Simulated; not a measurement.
**Pt: response to strain**

Base system: Pt in the fcc (Cu type) structure (space group Fm-3m, No. 225; a = 3.942 Å; relaxed with 0.1 eV smearing). Axes: x, y, z lie along the cube axes.

Strains are applied to the cell and any free atomic positions relax; under biaxial strain the out-of-plane vector relaxes too.

Computed with r2SCAN/PAW, no spin-orbit coupling.

Candidates:
(a) biaxial strain −2.08 %, plane normal [111], relaxed out of plane
(b) biaxial strain −1.67 %, plane normal [111], relaxed out of plane
(c) biaxial strain −2.50 %, plane normal [111], relaxed out of plane
(d) biaxial strain −0.42 %, plane normal [111], relaxed out of plane

Notes on the quantities. in-plane stress: mean in-plane stress (compression positive).

### Question
Order them by in-plane stress, lowest first.

### Answer
(d) biaxial strain −0.42 %, plane normal [111], relaxed out of plane (+1.4 GPa), (b) biaxial strain −1.67 %, plane normal [111], relaxed out of plane (+6.0 GPa), (a) biaxial strain −2.08 %, plane normal [111], relaxed out of plane (+7.8 GPa), (c) biaxial strain −2.50 %, plane normal [111], relaxed out of plane (+9.7 GPa)

No phonon test of stability was made. The final runs are not spin-polarised.
